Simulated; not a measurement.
Consider Sn in the diamond structure (space group Fd-3m, No. 227; a = 6.656 Å; relaxed with 0.1 eV smearing). Axes: x, y, z lie along the cube axes.

All numbers come from PBE, PAW, 420 eV (spin-orbit coupling left out), earlier PAW set.

Now apply this change: the symmetric strain tensor [0.0213 0.0073 -0.0004; 0.0073 -0.0065 0.0163; -0.0004 0.0163 -0.0096]; the atoms relax in the strained cell.

What happens to the energy relative to the base and stress?

The energy increases by 5.7 meV/atom; the stress (xx, yy, zz, yz, xz, xy; compression positive) amounts to (-0.7, 0.1, 0.2, -0.8, 0.0, -0.4) GPa.

No phonon test of stability was made.
